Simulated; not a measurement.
A periodic model of amorphous silicon nitride (Si$_{36}$N$_{48}$): The frame is taken from the quench, at a set temperature of 300 K (mean kinetic temperature of the stretch 330 K), run with the CHGNet potential and a short-range wall. N atoms were pushed apart under 1.9 Å during the dynamics, to hinder bonds among them. The volume is set by the preparation, not predicted. It is a model cell: composition and starting density were chosen by hand, and all elements were melted together. The stretch lasted under a few ps.

```xyz
84
Lattice="9.7879 0.0000 0.0000 0.0000 9.7879 0.0000 0.0000 0.0000 9.7879" Properties=species:S:1:pos:R:3 pbc="T T T"
Si     1.8135     6.4685     8.5289
Si     8.6369     5.3718     9.3052
Si     6.5519     7.1420     7.8713
Si     4.6221     1.8291     8.8859
Si     4.0822     6.2430     6.5431
Si     1.3620     9.0316     6.8950
Si     1.0746     2.8655     5.1774
Si     6.2472     1.3915     2.0628
Si     3.6458     8.6521     9.0247
Si     4.0843     6.4493     0.7140
Si     3.2878     1.2175     6.2985
Si     5.2699     3.3327     6.6995
Si     0.5609     0.5820     1.2237
Si     5.6574     4.6992     8.6989
Si     1.8119     4.9236     2.9433
Si     0.5826     1.9200     8.0435
Si     8.6197     2.1019     3.3944
Si     8.8606     5.1598     2.6096
Si     3.3196     0.6457     1.4766
Si     5.6503     8.8230     5.7667
Si     6.4720     3.7489     3.8638
Si     4.4642     5.9303     3.6270
Si     1.3590     4.9662     6.2532
Si     6.2908     1.1811     5.0106
Si     1.4276     0.6687     4.1750
Si     0.0648     3.0207     0.8944
Si     4.3510     3.6527     1.5733
Si     7.5898     2.4041     9.0604
Si     8.0852     9.6092     7.4149
Si     5.6153     8.4257     2.6176
Si     9.2230     6.9239     6.8265
Si     7.1473     6.6567     4.5998
Si     1.5968     7.7505     1.4064
Si     1.7652     7.2033     4.6042
Si     6.3359     9.3060     0.0166
Si     8.4528     7.5951     1.9073
N      9.1472     1.7471     1.8253
N      6.0850     3.0087     8.3881
N      7.1073     0.0027     6.0294
N      6.1671     2.8815     5.3397
N      8.1568     3.7920     3.5235
N      4.8143     0.1347     8.9874
N      7.5869     6.5293     6.3875
N      6.0780     8.0568     4.2406
N      2.4663     1.8544     4.8812
N      4.6135     4.8483     0.2468
N      0.6249     4.2821     1.9827
N      0.0029     1.6487     4.5716
N      0.0276     6.1645     8.3176
N      9.5093     8.6128     7.1284
N      2.6376     5.4297     7.3452
N      0.7024     3.3692     6.8000
N      6.8523     1.2760     0.4432
N      4.1133     2.3877     7.3559
N      3.4645     6.5714     4.9642
N      1.8177     0.7301     2.4671
N      0.7123     6.5210     5.7394
N      8.6203     1.4083     8.0187
N      8.6928     3.6262     9.5675
N      6.9794     8.5540     1.5437
N      7.1310     1.1976     3.5073
N      4.8611     7.5112     9.4012
N      2.2335     6.4243     0.4208
N      1.8880     0.8699     7.2873
N      8.5535     6.0484     1.1742
N      5.7573     3.0936     2.4229
N      1.7882     8.9307     5.0508
N      5.9312     5.4099     4.2545
N      4.8474     0.2386     2.1904
N      6.9952     5.6625     8.8159
N      2.6295     9.0333     0.7084
N      2.3659     8.0675     7.9683
N      3.5275     4.6669     2.7531
N      8.4750     6.7008     3.5126
N      0.9892     1.8864     9.7152
N      0.0169     8.6402     1.3791
N      5.1632     7.6449     6.8432
N      3.7887     2.1776     0.6413
N      4.6372     0.4448     5.4697
N      1.5556     4.4196     4.6334
N      1.4863     6.7606     2.9041
N      4.5763     7.0334     2.3087
N      7.2404     8.6100     8.5085
N      5.1117     4.9305     7.0401
```

Calculation: PBE, scalar-relativistic without spin-orbit coupling (plane waves to 420 eV, PAW). Sampling: the zone centre alone; Fermi-Dirac width 0.02 eV; no spin polarisation.

Q: What static pressure (without the ions' kinetic part) does the frame have on this sampling and cutoff?

A: -0.93 GPa

Q: Which atoms bear the largest forces, and how large is the r.m.s. force component?

A: N54 (4.83 eV/Å along [-0.79, -0.55, -0.28]), Si11 (2.92 eV/Å along [-0.02, 0.74, -0.67]), N68 (2.62 eV/Å along [0.67, -0.71, -0.19]), Si15 (2.60 eV/Å along [0.57, 0.55, 0.61]), Si22 (2.49 eV/Å along [-0.90, 0.44, -0.05]), N64 (2.47 eV/Å along [-0.74, -0.58, 0.34]), Si16 (2.34 eV/Å along [0.28, 0.31, -0.91]), Si2 (2.27 eV/Å along [-0.64, 0.30, 0.71]). The r.m.s. component is 0.92 eV/Å.
